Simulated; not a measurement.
Start from MgS in the rock salt structure (space group Fm-3m, No. 225).

```
MgS
1.0
    0.00000     2.56462     2.56462
    2.56462     0.00000     2.56462
    2.56462     2.56462     0.00000
Mg S
1 1
Direct
  0.00000   0.00000   0.00000
  0.50000   0.50000   0.50000
```

Cartesian axes are those of the cell as printed.

Computed with LDA/PAW, spin-orbit coupling left out.

Strains are applied to the cell, with its other strains held at zero, and any free atomic positions relax.

One change was made to it. Results:

| quantity | base | after |
|---|---|---|
| pressure (mean of the normal stresses, compression positive) | 0.0 kbar | 4.2 kbar |
| smallest direct gap | 3.83 eV | 3.86 eV |

Which of these changes matches the shifts?
A) uniaxial strain ε_zz = −2.00 %
B) uniaxial strain ε_zz = −0.50 %
C) uniaxial strain ε_zz = −2.50 %
D) uniaxial strain ε_zz = +2.00 %
E) uniaxial strain ε_zz = −1.00 %

B, uniaxial strain ε_zz = −0.50 %. For comparison, the pressure in the other runs: uniaxial strain ε_zz = −2.00 % gives 18.2 kbar; uniaxial strain ε_zz = −2.50 % gives 23.4 kbar; uniaxial strain ε_zz = −1.00 % gives 8.7 kbar; uniaxial strain ε_zz = +2.00 % gives -15.2 kbar.

No phonon test of stability was made.
